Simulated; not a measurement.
**HfC: energy against volume**

HfC (rock salt, Fm-3m, 12.579 Å³/atom at rest, cube axes along x, y and z) under an equal strain ε along all three axes. PBE in a plane-wave DFT program (PAW, default set), 420 eV, 21×21×21 Γ-centred mesh, Fermi-Dirac smearing 0.10 eV; ions are relaxed within the symmetry of each cell.

Here V stands for volume and E for E less E0.

| volume (Å³/atom) | E less E0 (meV/atom) | pressure (GPa) |
|---|---|---|
| 11.839 | 35.09 | 15.99 |
| 12.021 | 19.44 | 11.61 |
| 12.205 | 8.51 | 7.50 |
| 12.391 | 2.10 | 3.63 |
| 12.579 | 0.00 | 0.01 |
| 12.768 | 2.03 | -3.39 |
| 12.960 | 8.03 | -6.57 |
| 13.153 | 17.80 | -9.56 |
| 13.349 | 31.19 | -12.35 |
| 13.745 | ? | ? |

Taking the third-order Birch-Murnaghan form, a cubic in V^(-2/3) for E over the 9 complete rows: With u = V^(-2/3) - 0.185, the rows have u = 0.007511, 0.005563, 0.003643, 0.001751, -0.000115, -0.001944, -0.003756, -0.005533, -0.007295. Least squares gives E = 0.010 + 131.40·u + 604208·u² + 16276·u³. Residuals (row less fit): 0.000, -0.002, 0.002, 0.007, -0.003, -0.008, -0.009, 0.023, -0.009; standard error 0.013 (degrees of freedom: 5). Its minimum lies at u = -0.000109, so V0 = (0.184891)^(-3/2) = 12.58. There d²E/du² = 1208000 and d³E/du³ = 97660, so B0 = (4/9) × 12.58^(-7/3) × 1208000 × 0.160218 = 234 GPa (the last factor turns the table's units into GPa).

Problem. What does the fit predict for E at V = 13.745, and how far is the calculated value from it?

Solution. u = -0.010724, so E = 0.010 + 131.40 × (-0.010724) + 604208 × (-0.010724)² + 16276 × (-0.010724)³ = 68.067 meV/atom. The calculation gives 68.18 meV/atom, 0.113 meV/atom above the prediction (0.2 % of the range of E in the table). The row lies outside the fitted rows, so this is an extrapolation. From the scatter of the fitted rows alone, a prediction at this place has a standard error of 0.051 meV/atom, so the miss is 2.2 times that. The volumes enter the fit rounded as in the table, and that rounding alone can give a scatter and a miss of this size, so the miss shows no failure of the Birch-Murnaghan form.

In a metal these values are sensitive to mesh and smearing; energies are taken to zero smearing, stresses follow the free energy. Other structures, which can take over under pressure, weren't tried. Rows are the converged runs of the series near zero and its far end; series whose fitted rows scatter by over a few per cent of the range, as at a crossing or softening among them, aren't shown in this form.
